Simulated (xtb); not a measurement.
xtb 6.7.1, GFN2-xTB: Si(Cl)2(H)(nPr) (CCC[SiH](Cl)Cl), 14 atoms. The geometry is a generated start, not checked to be a minimum at this level.

* **run flags**: --grad
* **method**: GFN2-xTB
* **--acc**: 1 (default)
* **--etemp (K)**: 300 (default)
* **basis functions**: 50
* **valence electrons**: 38

```xyz
14

Si     1.5609     0.9277    -0.3069
Cl     2.6640     2.2963     0.6979
Cl     2.7806    -0.5156    -1.0252
C      0.3308     0.1402     0.9198
C     -0.5798    -0.9376     0.3271
C     -1.6163    -0.3594    -0.6274
H      0.9560     1.6098    -1.4417
H      0.9036    -0.3039     1.7393
H     -0.2923     0.9158     1.3681
H      0.0226    -1.6805    -0.1968
H     -1.0981    -1.4479     1.1425
H     -2.2041     0.4093    -0.1302
H     -2.2929    -1.1382    -0.9714
H     -1.1350     0.0840    -1.4953
```

One run each on 1 thread. Values of broydamp tried: 0.02, 0.05, 0.1, 0.2, 0.4 (default), 0.6, 0.8, 1.

How does the count of SCC iterations change with broydamp, and where is it least?

Fewest SCC iterations, within one of each other: 0.4 (default) with 14, 0.6 with 14, 0.8 with 14, 1 with 15. The count rises to 22 at 0.02. All converge to one solution.

| broydamp | SCC iterations | end |
|---|---|---|
| 0.02 | 22 | same solution |
| 0.05 | 20 | same solution |
| 0.1 | 19 | same solution |
| 0.2 | 16 | same solution |
| 0.4 (default) | 14 | same solution |
| 0.6 | 14 | same solution |
| 0.8 | 14 | same solution |
| 1 | 15 | same solution |
